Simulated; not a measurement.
Start of a relaxation of (AlN)6/(GaN)3 zinc blende (111) superlattice on AlN (AlN and GaN held in this type, which need not be the stable form):

```xyz
18
Lattice="3.1135 0.0000 0.0000 -1.5567 2.6963 0.0000 0.0000 0.0000 23.3211" Properties=species:S:1:pos:R:3 pbc="T T T"
Al     0.0000     0.0000     0.0000
N      0.0000     0.0000     1.9066
Al     0.0000     1.7976     2.5421
N      0.0000     1.7976     4.4487
Al     1.5567     0.8988     5.0843
N      1.5567     0.8988     6.9909
Al     0.0000     0.0000     7.6264
N      0.0000     0.0000     9.5330
Al     0.0000     1.7976    10.1685
N      0.0000     1.7976    12.0751
Al     1.5567     0.8988    12.7106
N      1.5567     0.8988    14.6172
Ga     0.0000     0.0000    15.2896
N      0.0000     0.0000    17.3067
Ga     0.0000     1.7976    17.9791
N      0.0000     1.7976    19.9961
Ga     1.5567     0.8988    20.6685
N      1.5567     0.8988    22.6856
```

Level of theory: PBE (plane waves to 420 eV, PAW). Scalar-relativistic, without spin–orbit coupling. Its k-point mesh 9×9×1, Fermi–Dirac width 0.01 eV.

Held fixed: cell quantities a, b, angles; free forces relaxed under 0.02 eV/Å.

Q: What does it relax into, and how much energy is released?

A: The energy falls by 0.058 eV, and the end has space group P3m1, which the start had and the run cannot lower.

```xyz
18
Lattice="3.1135 0.0000 0.0000 -1.5567 2.6963 0.0000 0.0000 0.0000 23.2402" Properties=species:S:1:pos:R:3 pbc="T T T"
Al     0.0000     0.0000    -0.0306
N      0.0000     0.0000     1.8757
Al     0.0000     1.7976     2.5130
N      0.0000     1.7976     4.4185
Al     1.5567     0.8988     5.0558
N      1.5567     0.8988     6.9613
Al     0.0000     0.0000     7.5986
N      0.0000     0.0000     9.5040
Al     0.0000     1.7976    10.1415
N      0.0000     1.7976    12.0473
Al     1.5567     0.8988    12.6803
N      1.5567     0.8988    14.5750
Ga     0.0000     0.0000    15.2860
N      0.0000     0.0000    17.2469
Ga     0.0000     1.7976    17.9464
N      0.0000     1.7976    19.9084
Ga     1.5567     0.8988    20.6127
N      1.5567     0.8988    22.5882
```
